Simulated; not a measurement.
## PtS: response to strain

Base system: PtS (space group P4_2/mmc, No. 131).

```
CELL_PARAMETERS angstrom
      3.47510     0.00000     0.00000
      0.00000     3.47510     0.00000
      0.00000     0.00000     6.06727
ATOMIC_POSITIONS crystal
  Pt 0.00000 0.50000 0.00000
  Pt 0.50000 0.00000 0.50000
  S  0.00000 0.00000 0.25000
  S  0.00000 0.00000 0.75000
```

Cartesian axes are those of the cell as printed.

Strains are applied to the cell and any free atomic positions relax.

Method: PBEsol (PAW, scalar-relativistic without spin-orbit coupling).

Notes on the quantities. energy relative to the base: free energy F.

```tsv
uniaxial strain ε_zz (%)	energy relative to the base (meV/atom)
0	0.0
0.6	0.7
1.2	?
1.8	5.9
2.4	10.3
3	15.9
```

### Question
Fit ΔE = Aε² + Bε³ (ε in %) to the rows shown and predict the withheld row.

### Answer
Least squares on the printed values gives A = 1.89 and B = -0.043 meV/atom (largest residual 0.0 meV/atom); this predicts 2.7 meV/atom, and the run gives 2.6 meV/atom, in agreement.

Whether these cells are dynamically stable was not tested.
